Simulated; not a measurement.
Rock-salt CdSe (model structure) (like a known high-pressure phase)

Calculation: r²SCAN+rVV10 (plane waves, PAW).

Numerical settings: plane-wave cutoff 500 eV, 12×12×12 k mesh, Fermi–Dirac smearing 0.05 eV, scalar-relativistic PAW data made under PBE.

Cell (relaxed at this level):

```cif
data_Cd4Se4
_chemical_formula_sum 'Cd4 Se4'
_space_group_name_H-M_alt 'Fm-3m'
_space_group_IT_number 225
_space_group_name_Hall '-F 4 2 3'
_cell_length_a 5.65578
_cell_length_b 5.65578
_cell_length_c 5.65578
_cell_angle_alpha 90.000
_cell_angle_beta 90.000
_cell_angle_gamma 90.000
loop_
_atom_site_label
_atom_site_type_symbol
_atom_site_symmetry_multiplicity
_atom_site_Wyckoff_symbol
_atom_site_fract_x
_atom_site_fract_y
_atom_site_fract_z
_atom_site_occupancy
Cd1 Cd 4 a 0.00000 0.00000 0.00000 1
Se1 Se 4 b 0.50000 0.50000 0.50000 1
```
(The calculation used a cell of 2 atoms; values per cell refer to that cell.)

- band gap: nearly zero (about 0.02 eV between the filled and empty bands on this k mesh; this is below the smearing width, and a finer mesh could close it)

Spin–orbit coupling is not included.

Static lattice: no zero-point or thermal effects.

The result took very roughly 18 core-seconds.

A model structure was made by putting elements into a prototype or built by hand; it is no filed structure, need not be a known phase, and can be a saddle point held by its symmetry.
